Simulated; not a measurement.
Start from HfO2 (space group P4_2/nmc, No. 137; a = 3.605 Å, c = 5.265 Å). Axes: x, y, z lie along a, b, c of the conventional cell.

(Cell as relaxed with PBE.)

Levels (PAW, earlier PAW set): PBE (420 eV, no spin-orbit coupling); r2SCAN (500 eV, no spin-orbit coupling).

Each level relaxes its own structure.

| base | PBE | r2SCAN |
|---|---|---|
| volume per atom | 11.40 Å³ | 11.10 Å³ |
| lattice parameter a | 3.605 Å | 3.577 Å |
| band gap | 4.67 eV | 5.27 eV |

Perturbation: uniaxial stress, 5 GPa tension along x; all other stress components relax to zero.

| quantity | PBE | r2SCAN |
|---|---|---|
| volume per atom | 11.50 Å³ | ? |
| secant Young's modulus along x | 190 GPa | ? |
| band gap | 4.57 eV | ? |
| energy relative to the base (free energy F) | +4.6 meV/atom | ? |
| smallest direct gap | 4.63 eV | ? |

Problem. What does r2SCAN give?

Solution. 
- volume per atom, r2SCAN: 11.18 Å³
- secant Young's modulus along x, r2SCAN: 230 GPa
- band gap, r2SCAN: 5.18 eV
- energy relative to the base (free energy F), r2SCAN: +3.8 meV/atom
- smallest direct gap, r2SCAN: 5.25 eV

PBE's volume per atom lies 0.32 Å³ above r2SCAN's (2.9 %); PBE's secant Young's modulus along x lies 34.0 GPa below r2SCAN's; PBE's band gap lies 0.604 eV below r2SCAN's; PBE's energy relative to the base lies 0.8 meV/atom above r2SCAN's; PBE's smallest direct gap lies 0.612 eV below r2SCAN's. Neither level is exact; r2SCAN is the comparison here, not a measurement.

With Hf present, leaving out spin-orbit coupling can change the band edges. Load acts through the strain it causes; cell and atoms are relaxed under it. Stability under load was not tested beyond the relaxation. This is not the structure that HfO2 has at room temperature and ambient pressure.
